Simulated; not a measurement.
Levels about the gap of amorphous Si30N40Co (71 atoms in a cell of 800 Å³, 3.04 g/cm³; zone centre alone, so wide bands show as single levels with stretches between that a denser mesh fills), at the geometry that PBE relaxed, where it gives 1.3 GPa on a denser mesh. The participation number counts the atoms over which a state spreads; weights are charges in smoothed Voronoi cells. The levels come from a single point, so bond lengths are those of that geometry. Method of the levels: PBE, scalar-relativistic without spin-orbit coupling. Sampling: the zone centre alone; Fermi-Dirac width 0.01 eV; collinear spin, started from moments on atoms; no Hubbard U, moments started parallel, and no other order was tried (at the end a net moment of 1.0 μB, with unpaired spins of both signs, a broken-symmetry state; no other order was tried). In the spin-polarised cell the level spacing at the Fermi energy can part levels of unlike spin. At PBE the levels at both edges of the gap are localised (band-tail or defect states). The spacing between them is a value of this cell and of the zone centre alone.

Preparation: random packing, a CHGNet melt and quench, and a DFT relaxation. N atoms were pushed apart under 1.9 Å during the dynamics, to hinder bonds among them. The hot cell started wider than the set density and was brought back towards it in steps. It is the lowest in DFT energy of 2 quenches. It is a model cell: composition and starting density were chosen by hand, and all elements were melted together. No dispersion term was used. Its density started from a set value of 3.04 and ended at 3.04 g/cm³. Cooling (nominally 300 K/ps over its main leg) ran many orders faster than in experiment, which tends to leave more defects and strain. Values belong to this one cell and scatter from quench to quench. The volume was held where the preparation left it, at a PBE pressure of 1.3 GPa. Stress components on the final sampling reach 5.6 GPa. On a 2×2×2 Γ-centred mesh force components of up to 0.17 eV/Å stay, since the relaxation ran on the zone centre alone. Cycles of charging lowered its energy after that relaxation.

```json
[
 {"E - E(highest filled), eV": "-1.13", "filling": "filled", "spin": "dn", "participation number": "9.7", "largest on": "N, 3 neighbours", "weight N": "0.89", "weight Co": "0.01", "weight Si": "0.10"},
 {"E - E(highest filled), eV": "-1.06", "filling": "filled", "spin": "up", "participation number": "12.7", "largest on": "N, 3 neighbours", "weight N": "0.76", "weight Co": "0.15", "weight Si": "0.09"},
 {"E - E(highest filled), eV": "-0.96", "filling": "filled", "spin": "up", "participation number": "4.4", "largest on": "Co, 4 neighbours", "weight N": "0.51", "weight Co": "0.42", "weight Si": "0.07"},
 {"E - E(highest filled), eV": "-0.84", "filling": "filled", "spin": "up", "participation number": "4.7", "largest on": "Co, 4 neighbours", "weight N": "0.45", "weight Co": "0.42", "weight Si": "0.12"},
 {"E - E(highest filled), eV": "-0.56", "filling": "filled", "spin": "dn", "participation number": "1.6", "largest on": "Co, 4 neighbours", "weight N": "0.17", "weight Co": "0.78", "weight Si": "0.05"},
 {"E - E(highest filled), eV": "-0.40", "filling": "filled", "spin": "dn", "participation number": "2.0", "largest on": "Co, 4 neighbours", "weight N": "0.23", "weight Co": "0.70", "weight Si": "0.07"},
 {"E - E(highest filled), eV": "0.00", "filling": "filled", "spin": "dn", "participation number": "7.5", "largest on": "Si, 4 neighbours", "weight N": "0.41", "weight Co": "0.15", "weight Si": "0.43"},
 {"E - E(highest filled), eV": "0.53", "filling": "empty", "spin": "dn", "participation number": "3.0", "largest on": "Co, 4 neighbours", "weight N": "0.24", "weight Co": "0.57", "weight Si": "0.19"},
 {"E - E(highest filled), eV": "0.78", "filling": "empty", "spin": "dn", "participation number": "1.8", "largest on": "Co, 4 neighbours", "weight N": "0.19", "weight Co": "0.75", "weight Si": "0.06"},
 {"E - E(highest filled), eV": "0.99", "filling": "empty", "spin": "up", "participation number": "10.6", "largest on": "Si, 4 neighbours", "weight N": "0.45", "weight Co": "0.06", "weight Si": "0.49"},
 {"E - E(highest filled), eV": "1.21", "filling": "empty", "spin": "up", "participation number": "9.4", "largest on": "Co, 4 neighbours", "weight N": "0.37", "weight Co": "0.26", "weight Si": "0.37"},
 {"E - E(highest filled), eV": "1.66", "filling": "empty", "spin": "dn", "participation number": "7.9", "largest on": "Co, 4 neighbours", "weight N": "0.36", "weight Co": "0.34", "weight Si": "0.31"},
 {"E - E(highest filled), eV": "2.29", "filling": "empty", "spin": "up", "participation number": "42.4", "largest on": "Si, 4 neighbours", "weight N": "0.47", "weight Co": "0.05", "weight Si": "0.48"},
 {"E - E(highest filled), eV": "2.33", "filling": "empty", "spin": "dn", "participation number": "23.7", "largest on": "Co, 4 neighbours", "weight N": "0.44", "weight Co": "0.16", "weight Si": "0.41"}
]
```

Most localised among these is the filled level at -0.56 eV, on a Co atom, which has 4 neighbours (N 1.98 Å, N 1.99 Å, N 2.09 Å, Si 2.29 Å).
